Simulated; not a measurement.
Convergence test for BAsO4 (I-4, 6 atoms in the cell)

```yaml
crystal:
  lattice:
    - [-2.27805, 2.27805, 3.45464]
    - [2.27805, -2.27805, 3.45464]
    - [2.27805, 2.27805, -3.45464]
  atoms:
    - { symbol: B, position: [0.25000, 0.75000, 0.50000] }
    - { symbol: As, position: [0.00000, 0.00000, 0.00000] }
    - { symbol: O, position: [0.14392, 0.02663, 0.43559] }
    - { symbol: O, position: [0.97337, 0.40896, 0.11729] }
    - { symbol: O, position: [0.59104, 0.70833, 0.56441] }
    - { symbol: O, position: [0.29167, 0.85608, 0.88271] }
```

Computed with HSE06, default PAW files made with PBE (plane waves).

The starting cell comes from a database of computed structures (which also holds hypothetical and non-ambient phases and stackings), without a prior relaxation at this level. Its lattice was rescaled by a random factor within 2.5 % of one. In the base run, with a pressure of about -10 GPa the cell is away from its equilibrium volume at this level. The program's pressure includes its estimate of the finite-basis (Pulay) stress.

Held fixed: basis.ecutwfc = 420 eV; hamiltonian.xc = hse06; hamiltonian.pseudopotentials = {kind: paw} (the program's default PAW files); scf.occupations.method = fixed.

ΔF is the free energy per atom less that of the last row (6 6 6).

```json
[
 {"kpoints.mp_grid.grid": "2 2 2", "ΔF (meV/atom)": "4.3", "pressure (GPa)": "-9.56", "largest force (eV/Å)": "0.967", "gap on the mesh (eV)": "6.339", "k-points": "4", "iterations": "15"},
 {"kpoints.mp_grid.grid": "3 3 3", "ΔF (meV/atom)": "0.10", "pressure (GPa)": "-9.55", "largest force (eV/Å)": "0.952", "gap on the mesh (eV)": "6.427", "k-points": "6", "iterations": "14"},
 {"kpoints.mp_grid.grid": "4 4 4", "ΔF (meV/atom)": "-0.01", "pressure (GPa)": "-9.55", "largest force (eV/Å)": "0.952", "gap on the mesh (eV)": "6.319", "k-points": "14", "iterations": "14"},
 {"kpoints.mp_grid.grid": "5 5 5", "ΔF (meV/atom)": "0.00", "pressure (GPa)": "-9.55", "largest force (eV/Å)": "0.952", "gap on the mesh (eV)": "6.358", "k-points": "21", "iterations": "14"},
 {"kpoints.mp_grid.grid": "6 6 6", "ΔF (meV/atom)": "0.00", "pressure (GPa)": "-9.55", "largest force (eV/Å)": "0.952", "gap on the mesh (eV)": "6.319", "k-points": "36", "iterations": "14"}
]
```

Energy within 2 meV/atom of the last row: from kpoints.mp_grid.grid = 3 3 3 on; the one before it is off by 4.3 meV/atom.

Largest force within 0.01 eV/Å of the last row: from kpoints.mp_grid.grid = 3 3 3 on; the one before it is off by 0.015 eV/Å. The value it settles on is 0.952 eV/Å at this level of theory and with the other settings as held.

The gap is read on the k-point mesh of the run and can differ from the gap over the whole zone at this level.

Keys are those of the program.
